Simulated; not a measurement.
End structure of a constructed model of the (111) surface of fcc Ag, (√3x√3)R30° layer of N, one a cell, on the site that continues the host's stacking (bottom of the slab: a bare face, its two planes held):

```
CELL_PARAMETERS angstrom
      4.40007     2.54038     0.00000
     -4.40007     2.54038     0.00000
      0.00000     0.00000    30.00000
ATOMIC_POSITIONS crystal
  Ag 0.00000 0.66667 0.27497
  Ag 0.33333 0.33333 0.27497
  Ag 0.66667 0.00000 0.27497
  Ag 0.00000 0.33333 0.35480
  Ag 0.33333 0.00000 0.35480
  Ag 0.66667 0.66667 0.35480
  Ag 0.00000 0.00110 0.43415
  Ag 0.33443 0.66667 0.43415
  Ag 0.66557 0.33224 0.43415
  Ag 0.00000 0.66667 0.51348
  Ag 0.33333 0.33333 0.51398
  Ag 0.66667 0.00000 0.51398
  Ag 0.00000 0.33332 0.59319
  Ag 0.33334 0.00001 0.59319
  Ag 0.66666 0.66667 0.59319
  Ag 0.00000 0.01637 0.67354
  Ag 0.34970 0.66667 0.67354
  Ag 0.65030 0.31697 0.67354
  N  0.00000 0.66667 0.70853
```

Model: 19-atom slab, 13.5 Å thick at the start with caps and adatoms (thin: gaps and levels are the slab's own), 9x9x1 mesh, Fermi-Dirac 0.1 eV, dipole correction, 6 atoms held, the rest relaxed; held to the start's symmetry, so lower structures may exist; no spin, no spin-orbit, no U. It is one candidate, not shown to be the stable structure of the face.

Q: What work function of the top face does PBE give?

A: 5.70 eV
